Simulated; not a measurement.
Consider MgS in the rock salt structure (space group Fm-3m, No. 225; a = 5.2297 Å). Axes: x, y, z lie along the cube axes.

All numbers come from DFT with PBE, PAW potentials and a 420 eV plane-wave cutoff, spin-orbit coupling left out.

Base values:

The band gap comes out as 2.76 eV and the smallest direct gap is 3.60 eV. The electron mass comes out as 0.52 mₑ along k, 0.29 mₑ across (at X).

The change: uniaxial strain ε_zz = +1.00 %, all other strain components held at zero; the atoms relax in the strained cell.

### Question
Predict the new band gap.

### Answer
The band gap drops by 0.07 eV (2.76 eV → 2.69 eV).

### Question
What happens to the smallest direct gap?

### Answer
The smallest direct gap drops by 0.10 eV to 3.50 eV.

### Question
Predict the new electron mass.

### Answer
The electron mass is still 0.52 mₑ along k, 0.29 mₑ across (at X).

Effective masses come from finite differences of ±0.01 Å⁻¹. Along k means along the line from Γ to the band edge. No phonon test of stability was made.
